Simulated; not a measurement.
Take BeS in the zinc blende structure (space group F-43m, No. 216; a = 4.876 Å) as the base. Axes: x, y, z lie along the cube axes.

All numbers come from PBE (PAW, no spin-orbit coupling).

Now apply this change: uniaxial strain ε_yy = +3.66 %, all other strain components held at zero, atoms relaxed at fixed cell.

### Question
Predict the stress tensor and what it implies for the stiffness.

### Answer
Stress of the strained cell less that of the base (GPa, compression positive):
```
  -1.94    0.00    0.00
   0.00   -5.53    0.00
   0.00    0.00   -1.94
```

Then −Δσ_ii/ε with ε = 0.0366 gives secant stiffness values (nonlinear terms included at this strain): C22 ≈ 151 GPa, C12 ≈ 53 GPa and C23 ≈ 53 GPa.

As a check, the harmonic strain energy −½ V₀ Δσ:ε is 9.2 meV/atom; the computed energy rise is 9.3 meV/atom.

Stability against distortions was not tested.
